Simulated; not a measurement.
Consider the following.

```
SrTiO3
1.0
    3.93642     0.00000     0.00000
    0.00000     3.93642     0.00000
    0.00000     0.00000     3.91280
Sr Ti O
1 1 3
Direct
  0.00000   0.00000   0.00000
  0.50000   0.50000   0.50000
  0.50000   0.00000   0.50000
  0.00000   0.50000   0.50000
  0.50000   0.50000   0.00000
```

No spin polarisation.

Calculations: PBE (PAW, scalar-relativistic without spin-orbit coupling). Γ-centred 8×8×8 mesh, Fermi–Dirac width 0.05 eV.

Q: What band gap does the calculation give?

A: 1.84 eV.

Q: What stress (xx, yy, zz, yz, xz, xy; compression positive) does the calculation give?

A: (0.61, 0.61, 1.95, 0.00, 0.00, 0.00) GPa.

Q: Predict the gap character.

A: Indirect, A → Γ.

The cells carry an imposed strain or load. Stability against distortions was not tested. The final runs are not spin-polarised. The cell was made from SrTiO3 in the cubic perovskite structure (space group Pm-3m, No. 221) by this change: uniaxial strain ε_zz = −0.60 %. Many cubic perovskites are stable only at high temperature; tilts and polar distortions were not tested.
